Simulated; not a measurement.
Start from GaN in the zinc blende structure (space group F-43m, No. 216; a = 4.5485 Å). Axes: x, y, z lie along the cube axes.

All numbers come from PBE (PAW, no spin-orbit coupling).

One thing is altered: tensor shear ε_xy = +1.43 % (engineering shear γ = 0.0286), atoms relaxed at fixed cell.

Task: What does the calculation give for the stress after the change?

Result: The stress (xx, yy, zz, yz, xz, xy; compression positive) amounts to (0.08, 0.08, 0.00, 0.00, 0.00, -4.15) GPa.

The cells carry an imposed strain or load. No phonon test of stability was made. This is not the structure that GaN has at room temperature and ambient pressure.
